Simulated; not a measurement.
Worked calculations on one periodic cell of amorphous hafnia (Hf₁₈O₃₅): Hf18O35, 53 atoms, volume 642.9 Å³, made by a melt-quench on the CHGNet potential and relaxed with DFT. O atoms were pushed apart under 1.9 Å during the dynamics, to hinder bonds among them. It is a model cell: composition and starting density were chosen by hand, and all elements were melted together. Cycles of charging were run to anneal it. Calculation: PBE, scalar-relativistic without spin-orbit coupling (plane waves to 420 eV, PAW). Sampling: a 2×2×2 Γ-centred mesh; Fermi-Dirac width 0.02 eV; no spin polarisation. Its volume was relaxed, its shape was free, and it stands at a mean pressure of 0.0 GPa with stress components up to 0.1 GPa; the relaxation ran on one k-point at (1/4, 1/4, 1/4). Its density went from a set 9.32 to 9.74 g/cm³. The cell is small and was quenched far faster than a real film, so it is one sample of the glass.

**Question.** Count formal charges (Hf +4, O -2). What does the count lead one to expect at the Fermi level, and what does the calculation give?

**Answer.** 18 × (+4) + 35 × (-2) = +2. 2 electrons are left on cation states, in cation-cation bonds, defect levels or the conduction band. On this mesh the highest filled and lowest empty level lie 1.18 eV apart, which parts defect or band states and needn't be the band gap.

Four energies for an added electron at PBE on one k-point at (1/4, 1/4, 1/4) (charged cells in a uniform background, spin-polarised): neutral at the neutral geometry -302932.527 eV; charged at the neutral geometry -302915.104 eV; charged and relaxed -302915.311 eV; neutral at the charged geometry -302932.238 eV.

**Question.** Find the two relaxation energies and their sum, the reorganisation energy.

**Answer.** On charging: -302915.104 − (-302915.311) = 0.207 eV. On discharging: -302932.238 − (-302932.527) = 0.289 eV. The sum is 0.496 eV. The carrier's level spreads over 11 of the 53 atoms' worth, so it counts as partly localised, most on one Hf atom with neighbours O 2.06 Å, O 2.06 Å, O 2.10 Å, O 2.13 Å, O 2.20 Å (neutral geometry). The values are uncorrected: the image energy of a point charge in this cell, 2.84 × 14.40 / (2 × 8.6) = 2.4 eV before screening, is screened by electrons alone at the fixed geometry and by ions too after relaxing, and the carrier can be spread before it relaxes, so each term can be off by up to that value times 1/ε∞, some tenths of an eV. PBE's self-interaction favours spread-out carriers, so a hybrid can localise more.
